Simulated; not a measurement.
Start from Nb₂N (space group P-31m, No. 162; a = 5.267 Å, c = 4.944 Å; a cell from a computed database, its experimental status unchecked).

Calculations: plane-wave PAW DFT at the PBEsol level (unnamed code 420 eV), spin-orbit coupling left out.

Base values:

- Lattice parameter a: 5.267 Å
- c/a ratio: 0.939

Modification: full substitution N → C, then cell and atoms are relaxed.

Question: Predict the new lattice parameter a and c/a ratio.

Answer: The lattice parameter a increases by 0.118 Å to 5.385 Å; the c/a ratio shrinks by 0.024, from 0.939 to 0.915.

No phonon test of stability was made. The Nb2C cell was made by substitution, not taken from a measured structure; ordered Nb2C of this ε-Fe2N type has been reported from experiment. The final runs are not spin-polarised. An odd electron count without spin: Nb2N.
